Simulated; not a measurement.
(Sn,Zr)O2: Sn3ZrO8

A 24-atom cell of (Sn,Zr)O2 started in the rutile structure, site fractions Sn 0.750, Zr 0.250, short-range order -0.33 among the nearest mixed sites of the first mixed sublattice (0 is random, a negative value favours unlike neighbours), space group Pmm2 at the end, an ordered arrangement that its symmetry holds.

These are PBE (plane waves to 420 eV, PAW) values and carry that method's errors. Scalar-relativistic, without spin–orbit coupling. Its k-point mesh 4×4×4, Fermi–Dirac width 0.01 eV.

volume per atom: 12.73 Å³
O–Sn bonds (within 1.22 times the sum of covalent radii): 2.096 Å on average, from 2.084 to 2.105 (36)
O–Zr bonds (within 1.22 times the sum of covalent radii): 2.109 Å on average, from 2.102 to 2.120 (12)
PBE gap over the mesh and listed points off it: 1.51 eV

```xyz
24
Lattice="4.8497 4.8497 0.0000 -4.8463 4.8463 0.0000 0.0000 0.0000 6.5014" Properties=species:S:1:pos:R:3 pbc="T T T"
Sn     0.0000     0.0000     0.0125
Sn     0.0000     0.0000     3.2434
Zr     0.0017     4.8480    -0.0132
Sn     0.0017     4.8480     3.2460
Sn     2.4249     2.4249     1.6436
Zr     2.4249     2.4249     4.8730
Sn    -2.4231     2.4231     1.6193
Sn    -2.4231     2.4231     4.8767
O      1.4841     1.4841     0.0163
O      1.4752     1.4752     3.2512
O      1.4908     6.3371    -0.0050
O      1.4880     6.3342     3.2494
O      0.9463     3.9034     1.6329
O      0.9380     3.9117     4.8553
O     -3.9029     3.9029     1.6255
O     -3.9105     3.9105     4.8802
O     -0.9429     5.7926     1.6329
O     -0.9346     5.7843     4.8553
O     -0.9433     0.9433     1.6255
O     -0.9358     0.9358     4.8802
O      3.3656     3.3656     0.0163
O      3.3745     3.3745     3.2512
O     -1.4873     3.3590    -0.0050
O     -1.4845     3.3618     3.2494
```
